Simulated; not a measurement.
Input:

```yaml
crystal:
  lattice:
    - [4.08959, 0.00000, 0.00000]
    - [0.00000, 4.08959, 0.00000]
    - [0.00000, 0.00000, 4.08959]
  atoms:
    - { symbol: Cs, position: [0.00000, 0.00000, 0.00000] }
    - { symbol: Cl, position: [0.50000, 0.50000, 0.50000] }
```

No spin polarisation.

The values are results of PBE (PAW; 420 eV plane waves; no spin-orbit coupling), not measurements. Settings: 8×8×8 k-points, 0.05 eV Fermi–Dirac smearing.

Question: Estimate the band gap.

Answer: 5.38 eV.

Question: Predict the gap character.

Answer: Direct at Γ.

Question: Predict the electron mass (three bands that nearly coincide at the edge, not all of them by symmetry; along [100]).

Answer: 0.34, 0.36, 1.3 mₑ (at Γ).

Question: What width of the top valence band does the calculation give?

Answer: 1.15 eV.

Load acts through the strain it causes; cell and atoms are relaxed under it. Masses are band curvatures over ±0.01 Å⁻¹ around the edge. Whether these cells are dynamically stable was not tested. The cell was made from CsCl in the CsCl type structure (space group Pm-3m, No. 221) by this change: pressure 1.5 GPa.
